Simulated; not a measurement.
Consider CaS in the rock salt structure (space group Fm-3m, No. 225; a = 5.712 Å). Axes: x, y, z lie along the cube axes.

Structures relaxed with the program, PBE, PAW, cutoff 420 eV, no spin-orbit coupling.

Base:

Simulated powder pattern, Cu Kα, λ = 1.54184 Å (kinematic, ideal powder, no thermal factors, no anomalous dispersion; the 8 strongest lines at most, above 2 %, up to 2θ = 90°):

| 2θ (°) | I/Imax (%) | hkl |
|---|---|---|
| 27.04 | 2.5 | (111) |
| 31.32 | 100 | (200) |
| 44.88 | 67 | (220) |
| 55.75 | 22 | (222) |
| 65.35 | 9.7 | (400) |
| 74.25 | 26 | (420) |
| 82.78 | 20 | (422) |

After one change:

Simulated powder pattern, Cu Kα, λ = 1.54184 Å (kinematic, ideal powder, no thermal factors, no anomalous dispersion; the 8 strongest lines at most, above 2 %, up to 2θ = 90°):

| 2θ (°) | I/Imax (%) |
|---|---|
| 31.33 | 100 |
| 44.09 | 12 |
| 44.89 | 44 |
| 45.71 | 10 |
| 55.07 | 11 |
| 56.45 | 10 |
| 74.26 | 8.7 |
| 74.28 | 8.7 |

Which change produced these results?
(A) tensor shear ε_xy = +1.71 %
(B) tensor shear ε_xy = +1.14 %
(C) tensor shear ε_xy = +2.00 %
(D) tensor shear ε_xy = +0.29 %

A, tensor shear ε_xy = +1.71 %. Its volume per atom is 23.29 Å³ against 23.30 Å³, and its space group is Immm (No. 71).

The cells carry an imposed strain or load. Whether these cells are dynamically stable was not tested.
